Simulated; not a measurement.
## BaTe, response to strain

Consider BaTe in the rock salt structure (space group Fm-3m, No. 225; a = 7.064 Å).

Strains are applied to the cell and any free atomic positions relax.

The values are results of PBE/PAW, without spin-orbit coupling, not measurements.

Notes on the quantities. energy relative to the base: free energy F.

```tsv
change	energy relative to the base	pressure	smallest direct gap	band gap	electron mass
base	0 meV/atom	0.00 GPa	2.01 eV	1.66 eV	1.3 mₑ along k, 0.28 mₑ across (at X)
isotropic strain −3.00 %	+35 meV/atom	3.19 GPa	1.81 eV	1.46 eV	1.3 mₑ along k, 0.25 mₑ across (at X)
isotropic strain −2.50 %	+24 meV/atom	2.57 GPa	1.85 eV	1.50 eV	1.3 mₑ along k, 0.26 mₑ across (at X)
isotropic strain −1.50 %	+8.4 meV/atom	1.43 GPa	1.92 eV	1.57 eV	1.3 mₑ along k, 0.27 mₑ across (at X)
isotropic strain −1.00 %	+3.7 meV/atom	0.92 GPa	1.95 eV	1.60 eV	1.3 mₑ along k, 0.27 mₑ across (at X)
isotropic strain −0.50 %	+0.9 meV/atom	0.45 GPa	1.98 eV	1.63 eV	1.3 mₑ along k, 0.28 mₑ across (at X)
isotropic strain +0.50 %	+0.9 meV/atom	-0.41 GPa	2.04 eV	1.68 eV	1.3 mₑ along k, 0.29 mₑ across (at X)
isotropic strain +1.00 %	+3.4 meV/atom	-0.80 GPa	2.06 eV	1.71 eV	1.3 mₑ along k, 0.29 mₑ across (at X)
isotropic strain +1.50 %	+7.6 meV/atom	-1.16 GPa	2.09 eV	1.73 eV	1.3 mₑ along k, 0.29 mₑ across (at X)
isotropic strain +2.50 %	+20 meV/atom	-1.80 GPa	2.13 eV	1.78 eV	1.4 mₑ along k, 0.30 mₑ across (at X)
```

Spin-orbit coupling, missing from the scalar runs, can matter with Te. Masses are band curvatures over ±0.01 Å⁻¹ around the edge. Along k means along the line from Γ to the band edge. Stability against distortions was not tested.
